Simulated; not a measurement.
# By hand: energy of one form of H3O over another

This concerns the energy of one form of H3O over another. The value is E(A) − E(B), in meV per atom.

A: H3O (Pmn2₁), 8 atoms in the cell; this is a structure built by hand that this text hasn't matched to a measured one.
```
CELL_PARAMETERS angstrom
      3.69413     0.00000     0.00000
      0.00000     3.74754     0.00000
      0.00000     0.00000     6.13254
ATOMIC_POSITIONS crystal
  O  0.00000 0.81065 0.00459
  H  0.00000 0.93470 0.15963
  H  0.23587 0.88798 0.91789
  H  0.76413 0.88798 0.91789
  O  0.50000 0.18935 0.50459
  H  0.50000 0.06530 0.65963
  H  0.73587 0.11202 0.41789
  H  0.26413 0.11202 0.41789
```

B: H3O (Ama2), 8 atoms in the cell; this is a structure built by hand that this text hasn't matched to a measured one.
```xyz
8
Lattice="0.0000 2.8881 2.9115 0.0000 -2.8881 2.9115 4.0581 0.0000 0.0000" Properties=species:S:1:pos:R:3 pbc="T T T"
O      3.0436     1.1813     1.3028
H      3.0436     0.8057     2.3001
H      3.8430    -1.0544     4.0214
H      2.2442    -1.0544     4.0214
O      1.0145    -1.1813     1.3028
H      1.0145    -0.8057     2.3001
H      1.8139     1.0544     4.0214
H      0.2151     1.0544     4.0214
```

The program with PAW potentials; structures come from PBE+D3(BJ) relaxations, nuclei static, no net charge. The program runs with its default PAW set. Other levels take these structures. The lattices are those relaxed with PBE+D3(BJ), so at other levels the solids can be strained, which adds to the spread.

Total energies of the cells in eV, at zero smearing width. They compare only within one column; the weights balance every element.

```tsv
cell	atoms	weight	PBE+D3(BJ)	LDA
A: H3O (Pmn2₁)	8	+1	-1226.74474	-1200.93003
B: H3O (Ama2)	8	−1	-1226.96034	-1201.21349
```

PBE+D3(BJ): (-1226.74474) − (-1226.96034) = 0.216 eV; dividing by 8 atoms gives 27 meV/atom.

LDA: (-1200.93003) − (-1201.21349) = 0.283 eV; dividing by 8 atoms gives 35 meV/atom.

What follows from the PBE+D3(BJ) value: Against the thermal energy at 300 K, k_BT = 25.9 meV, the difference of 26.9 meV per atom is 1.0 k_BT. To turn the order at 1000 K, where k_BT = 86.2 meV, the higher one would need 0.31 k_B per atom more entropy.
